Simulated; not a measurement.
Input:

```
PbI2
1.0
    4.34599     0.00000     0.00000
    2.17300     3.76374     0.00000
    0.00000     0.00000     7.35639
Pb I
1 2
Cartesian
  0.00000   0.00000   0.00000
  2.17300   1.25458   1.99886
  4.34599   2.50916   5.35753
```

No spin polarisation.

Computed with r2SCAN+rVV10, spin-orbit coupling left out, earlier PAW set. Settings: 8×8×5 k-points, 0.05 eV Fermi–Dirac smearing.

Question: Predict the hole mass, band gap and electron mass.

Answer: 
- Hole mass = 0.37 mₑ along k, 1.2 mₑ across (at A)
- Band gap = 2.71 eV
- Electron mass = 0.87 mₑ along k, 0.23 mₑ across (at A)

With I and Pb present, leaving out spin-orbit coupling can change the band edges. The cells carry an imposed strain or load. Masses are band curvatures over ±0.01 Å⁻¹ around the edge. Along k means along the line from Γ to the band edge. Stability against distortions was not tested. The cell was made from PbI₂ in the CdI2 type structure (space group P-3m1, No. 164) by this change: biaxial strain −4.70 %, plane normal [001], relaxed out of plane.
